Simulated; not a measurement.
A calculation on AlB2-type AlB₂ returned lattice constant a 2.997 Å, lattice parameter c 3.266 Å, equilibrium volume per atom 8.47 Å³/atom, bulk modulus 184 GPa, cohesive energy 5.79 eV/atom.

For reference: lattice constant a 3.006 Å (measured, 300 K, not corrected to a static lattice, Al-deficient sample, Al0.89B2; as tabulated in Loa et al. (2002), arXiv:cond-mat/0206051); lattice parameter c 3.255 Å (measured, 300 K, no zero-point or thermal correction, Al-deficient sample, Al0.89B2; as tabulated in Loa et al. (2002), arXiv:cond-mat/0206051); bulk modulus 170 ± 1 GPa (measured, 300 K, no zero-point or thermal correction, Al-deficient sample, Al0.89B2; as tabulated in Loa et al. (2002), arXiv:cond-mat/0206051).

Q: Which level of theory produced these numbers?
(A) PBEsol-D3(BJ)
(B) PBEsol
(C) r²SCAN+rVV10
(D) LDA

A: B, PBEsol

The others give: LDA 2.974 Å, 3.231 Å, 8.25 Å³/atom, 192 GPa, 6.18 eV/atom; r²SCAN+rVV10 2.991 Å, 3.266 Å, 8.44 Å³/atom, 188 GPa, 5.50 eV/atom; PBEsol-D3(BJ) 2.976 Å, 3.226 Å, 8.25 Å³/atom, 194 GPa, 6.05 eV/atom.

Unless a cell is named, each level is at its own relaxed cell (LDA 8.25, PBEsol 8.47, PBEsol-D3(BJ) 8.25, r²SCAN+rVV10 8.44 Å³/atom).

The program's density-functional and Hartree–Fock values are scalar-relativistic unless marked +SOC, with PAW data made under PBE.
